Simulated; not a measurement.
Base system: PbTiO3 (space group P4mm, No. 99; a = 3.8604 Å, c = 4.2601 Å). Axes: x, y, z lie along a, b, c of the conventional cell.

The change: uniaxial stress, 2 GPa compression along z; all other stress components relax to zero.

Levels (PAW): PBEsol (420 eV, no spin-orbit coupling); r2SCAN (500 eV, no SOC).

The geometry is relaxed with PBEsol.

```
Item                                 Result
--------------------------  ---------------
PBEsol pressure                    6.7 kbar
PBEsol band gap                     1.64 eV
PBEsol smallest direct gap          1.85 eV
PBEsol gap character        indirect, X → Γ
```

How does going to r2SCAN change the pressure, band gap, smallest direct gap and gap character?

The pressure grows by 21.9 kbar, from 6.7 kbar to 28.6 kbar; the band gap grows by 0.34 eV to 1.98 eV; the smallest direct gap increases by 0.34 eV to 2.19 eV; the gap character is still indirect, X → Γ.

Single points use the geometry relaxed with PBEsol. Their cutoffs differ, which shifts pressures a little. With Pb present, leaving out spin-orbit coupling can change the band edges. Load acts through the strain it causes; cell and atoms are relaxed under it. Stability under load was not tested beyond the relaxation. All final runs are without spin polarisation.
